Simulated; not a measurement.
Start of a relaxation of SnZnP2 (chalcopyrite start, 32-atom cell) (held in this type by symmetry, stable or not):

```xyz
32
Lattice="11.4200 0.0000 0.0000 0.0000 5.7100 0.0000 0.0000 0.0000 11.4500" Properties=species:S:1:pos:R:3 pbc="T T T"
Zn     0.0000     0.0000     0.0000
Zn     5.7100     0.0000     0.0000
Zn     2.8550     2.8550     5.7250
Zn     8.5650     2.8550     5.7250
Zn     0.0000     2.8550     2.8625
Zn     5.7100     2.8550     2.8625
Zn     2.8550     0.0000     8.5875
Zn     8.5650     0.0000     8.5875
Sn     0.0000     0.0000     5.7250
Sn     5.7100     0.0000     5.7250
Sn     2.8550     2.8550     0.0000
Sn     8.5650     2.8550     0.0000
Sn     2.8550     0.0000     2.8625
Sn     8.5650     0.0000     2.8625
Sn     5.7100     2.8550     8.5875
Sn     0.0000     2.8550     8.5875
P      1.4846     1.4275     7.1563
P      7.1946     1.4275     7.1563
P      4.3396     4.2825     1.4312
P     10.0496     4.2825     1.4312
P      4.2825     1.3704    10.0188
P      9.9925     1.3704    10.0188
P      7.1375     4.2254     4.2938
P      1.4275     4.2254     4.2938
P      1.3704     1.4275     1.4312
P      7.0804     1.4275     1.4312
P      4.2254     4.2825     7.1563
P      9.9354     4.2825     7.1563
P      9.9925     1.4846     4.2938
P      4.2825     1.4846     4.2938
P      1.4275     4.3396    10.0188
P      7.1375     4.3396    10.0188
```

Calculation: PBE (plane waves to 420 eV, PAW). No spin–orbit coupling. Its k-point mesh 2×4×2, Fermi–Dirac width 0.01 eV.

Held fixed: nothing of the cell; free forces relaxed under 0.03 eV/Å.

Q: What does it relax into, and how much energy is released?

A: The energy falls by 0.358 eV, and the end has space group I-42d, which the start had and the run cannot lower.

```xyz
32
Lattice="11.3948 0.0000 0.0000 0.0000 5.6974 0.0000 0.0000 0.0000 11.4574" Properties=species:S:1:pos:R:3 pbc="T T T"
Zn     0.0000     0.0000     0.0000
Zn     5.6974     0.0000     0.0000
Zn     2.8487     2.8487     5.7287
Zn     8.5461     2.8487     5.7287
Zn     0.0000     2.8487     2.8643
Zn     5.6974     2.8487     2.8643
Zn     2.8487     0.0000     8.5930
Zn     8.5461     0.0000     8.5930
Sn     0.0000     0.0000     5.7287
Sn     5.6974     0.0000     5.7287
Sn     2.8487     2.8487     0.0000
Sn     8.5461     2.8487     0.0000
Sn     2.8487     0.0000     2.8643
Sn     8.5461     0.0000     2.8643
Sn     5.6974     2.8487     8.5930
Sn     0.0000     2.8487     8.5930
P      1.5514     1.4244     7.1609
P      7.2488     1.4244     7.1609
P      4.4001     4.2731     1.4322
P     10.0975     4.2731     1.4322
P      4.2731     1.2973    10.0252
P      9.9705     1.2973    10.0252
P      7.1218     4.1460     4.2965
P      1.4244     4.1460     4.2965
P      1.2973     1.4244     1.4322
P      6.9947     1.4244     1.4322
P      4.1460     4.2731     7.1609
P      9.8435     4.2731     7.1609
P      9.9705     1.5514     4.2965
P      4.2731     1.5514     4.2965
P      1.4244     4.4001    10.0252
P      7.1218     4.4001    10.0252
```
